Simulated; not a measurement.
Native point defects in zinc-blende AlP, Al-rich limit (Δμ(Al) = 0.00 eV, Δμ(P) = -1.26 eV), Fermi level 0.20 eV above the valence-band maximum.

Level of theory: PBE, PAW (plane waves to 420 eV). Cell and caveats: 64-site cell; 2×2×2 shifted k-points; host gap 1.63 eV; charged states image-corrected; energies good to tenths of an eV; flagged in the runs: for some of the defects a doubtful potential alignment, a strain field that reaches the edge of the cell.

| defect | charge | E_f at the VBM (eV) |
|---|---|---|
| P on the Al site | +2 | 2.44 |
| P on the Al site | +1 | 3.16 |
| P on the Al site | 0 | 4.22 |
| P vacancy (broken-bond start) | +1 | 1.71 |
| P vacancy (broken-bond start) | 0 | 3.03 |
| P interstitial [void with 4Al nearest] | +1 | 3.65 |
| P interstitial [void with 4Al nearest] | 0 | 4.69 |
| P interstitial [void with 4Al nearest] | −1 | 5.55 |

Task: Which of these defects is cheapest at this Fermi level, each in its lowest charge state (E_f = E_f(VBM) + q E_F)?

Result: P vacancy (broken-bond start): q = +1, 1.71 + (+1)(0.2) = 1.91 eV; P on the Al site: q = +2, 2.44 + (+2)(0.2) = 2.84 eV; P interstitial [void with 4Al nearest]: q = +1, 3.65 + (+1)(0.2) = 3.85 eV. Not listed: Al interstitial, Al on the P site, Al vacancy, P interstitial started as a split pair with P, P on the Al site (broken-bond start), P vacancy. The cheapest of those listed is P vacancy (broken-bond start).
